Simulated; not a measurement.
ZnTe with two functionals, uniaxial strain ε_yy = +1.59 %

The parent structure is ZnTe in the zinc blende structure (space group F-43m, No. 216; a = 6.1792 Å). Axes: x, y, z lie along the cube axes.

(Cell as relaxed with PBE.)

Levels (PAW, earlier PAW set): PBE (420 eV, no SOC); r2SCAN (500 eV, without spin-orbit coupling).

Each level relaxes its own structure.

```csv
base,PBE,r2SCAN
volume per atom,29.49 Å³,28.58 Å³
lattice parameter a,6.179 Å,6.115 Å
band gap,1.07 eV,1.78 eV
```

It is then changed as follows: uniaxial strain ε_yy = +1.59 %, all other strain components held at zero, atoms relaxed at fixed cell.

| quantity | PBE | r2SCAN |
|---|---|---|
| electron mass (principal values) | 0.073 mₑ (at Γ) | [?] |
| valley order (the lowest conduction-band minima on the path, energy above the VBM, named in the base's zone) | Γ 0.98 eV; L along [1-1-1] 1.69 eV; a point along [001], about 0.9 Å⁻¹ from Γ 2.24 eV; a point along [010], about 0.9 Å⁻¹ from Γ 2.36 eV | [?] |
| energy relative to the base (free energy F) | +1.4 meV/atom | [?] |
| pressure (mean of the normal stresses, compression positive) | -0.66 GPa | [?] |

Task: Given the PBE results, estimate those of r2SCAN.

Result: 
- electron mass (principal values), r2SCAN: 0.11 mₑ (at Γ)
- valley order (the lowest conduction-band minima on the path, energy above the VBM, named in the base's zone), r2SCAN: Γ 1.68 eV; L along [1-1-1] 2.15 eV; a point along [001], about 0.9 Å⁻¹ from Γ 2.51 eV; a point along [010], about 0.9 Å⁻¹ from Γ 2.63 eV
- energy relative to the base (free energy F), r2SCAN: +1.6 meV/atom
- pressure (mean of the normal stresses, compression positive), r2SCAN: -0.75 GPa

Both order the valleys alike; PBE's pressure lies 0.097 GPa above r2SCAN's. Neither level is exact; r2SCAN is the comparison here, not a measurement.

Spin-orbit coupling, missing from the scalar runs, can matter with Te. Effective masses come from finite differences of ±0.01 Å⁻¹. One number stands for values within 4 % of each other. Whether these cells are dynamically stable was not tested.
